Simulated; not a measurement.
Results of PBE (PAW) for quartz-high SiO2 (high-temperature phase).

Run with plane-wave cutoff 500 eV, scalar-relativistic PAW data made under PBE.

Computed at the level's own relaxed cell.

**Question.** Give the computed equilibrium volume per atom, lattice parameter a and c axis length.

**Answer.** 
equilibrium volume per atom: 14.01 Å³/atom
lattice parameter a: 5.105 Å
c axis length: 5.585 Å

Note: symmetry holds this phase in the static calculation, where it need not be a minimum; held by symmetry at 0 K, a high-temperature phase can be a saddle point; the volume lies 6 % above that of the published cell.

Static lattice: no zero-point or thermal effects.

The program is a quantum-chemistry and plane-wave code.
